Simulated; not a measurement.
# CsSnBr3/CsCaBr3 cubic perovskite (001) superlattice Ca3Cs8Sn5Br24 on CsSnBr3, with like interfaces (CsSnBr3 and CsCaBr3 held in this type, which need not be the stable form; untilted and non-polar, as the cell's symmetry holds it, where a distortion can lie lower)

A (001) superlattice of 5 unit cells of CsSnBr3 and 3 of CsCaBr3 (both in the cubic perovskite type), in-plane lattice that of CsSnBr3; a CsBr plane, common to both compounds, lies between the SnBr2 and CaBr2 planes at each interface, so both interfaces are alike; the cell holds Cs8Br24Sn5Ca3 (CsSnBr3 and CsCaBr3 held in this type, which need not be the stable form; untilted and non-polar, as the cell's symmetry holds it, where a distortion can lie lower). Offsets are the edge of CsCaBr3 less that of CsSnBr3.

Levels used, each named beside its values: PBE (plane waves to 420 eV, PAW); HSE06 (plane waves to 420 eV, PAW). Geometries and values that name no level are of the first. Spin–orbit coupling is left out. Its k-point mesh 5×5×1, Fermi–Dirac width 0.01 eV. HSE06 ran on meshes of its own (4×4×4); its edges and gaps are taken over the mesh and over extra points off it, mostly where PBE has its edges.

The period is 46.68 Å, the in-plane lattice vector is 5.890 Å and the strain of bulk CsCaBr3 held on this lattice, in plane and along the normal comes out as +2.08 %, then -0.89 %. The PBE gap of the superlattice over the mesh and listed points off it is 0.83 eV. The valence offset, CsCaBr3 less CsSnBr3 (PBE) comes out as -2.15 eV. The valence offset, CsCaBr3 less CsSnBr3 (HSE06 edges on the PBE line-up) is -2.71 eV.

```yaml
crystal:
  lattice:
    - [5.89000, 0.00000, 0.00000]
    - [0.00000, 5.89000, 0.00000]
    - [0.00000, 0.00000, 46.68070]
  atoms:
    - { symbol: Cs, position: [0.00000, 0.00000, 0.06373] }
    - { symbol: Br, position: [0.50000, 0.50000, 0.06384] }
    - { symbol: Sn, position: [0.50000, 0.50000, 0.12703] }
    - { symbol: Br, position: [0.50000, 0.00000, 0.12695] }
    - { symbol: Br, position: [0.00000, 0.50000, 0.12695] }
    - { symbol: Cs, position: [0.00000, 0.00000, 0.19012] }
    - { symbol: Br, position: [0.50000, 0.50000, 0.19015] }
    - { symbol: Sn, position: [0.50000, 0.50000, 0.25329] }
    - { symbol: Br, position: [0.50000, 0.00000, 0.25329] }
    - { symbol: Br, position: [0.00000, 0.50000, 0.25329] }
    - { symbol: Cs, position: [0.00000, 0.00000, 0.31646] }
    - { symbol: Br, position: [0.50000, 0.50000, 0.31643] }
    - { symbol: Sn, position: [0.50000, 0.50000, 0.37955] }
    - { symbol: Br, position: [0.50000, 0.00000, 0.37963] }
    - { symbol: Br, position: [0.00000, 0.50000, 0.37963] }
    - { symbol: Cs, position: [0.00000, 0.00000, 0.44285] }
    - { symbol: Br, position: [0.50000, 0.50000, 0.44274] }
    - { symbol: Sn, position: [0.50000, 0.50000, 0.50569] }
    - { symbol: Br, position: [0.50000, 0.00000, 0.50599] }
    - { symbol: Br, position: [0.00000, 0.50000, 0.50599] }
    - { symbol: Cs, position: [0.00000, 0.00000, 0.56939] }
    - { symbol: Br, position: [0.50000, 0.50000, 0.56940] }
    - { symbol: Ca, position: [0.50000, 0.50000, 0.63076] }
    - { symbol: Br, position: [0.50000, 0.00000, 0.63069] }
    - { symbol: Br, position: [0.00000, 0.50000, 0.63069] }
    - { symbol: Cs, position: [0.00000, 0.00000, 0.69202] }
    - { symbol: Br, position: [0.50000, 0.50000, 0.69202] }
    - { symbol: Ca, position: [0.50000, 0.50000, 0.75329] }
    - { symbol: Br, position: [0.50000, 0.00000, 0.75329] }
    - { symbol: Br, position: [0.00000, 0.50000, 0.75329] }
    - { symbol: Cs, position: [0.00000, 0.00000, 0.81456] }
    - { symbol: Br, position: [0.50000, 0.50000, 0.81456] }
    - { symbol: Ca, position: [0.50000, 0.50000, 0.87582] }
    - { symbol: Br, position: [0.50000, 0.00000, 0.87589] }
    - { symbol: Br, position: [0.00000, 0.50000, 0.87589] }
    - { symbol: Cs, position: [0.00000, 0.00000, 0.93719] }
    - { symbol: Br, position: [0.50000, 0.50000, 0.93718] }
    - { symbol: Sn, position: [0.50000, 0.50000, 0.00089] }
    - { symbol: Br, position: [0.50000, 0.00000, 0.00059] }
    - { symbol: Br, position: [0.00000, 0.50000, 0.00059] }
```
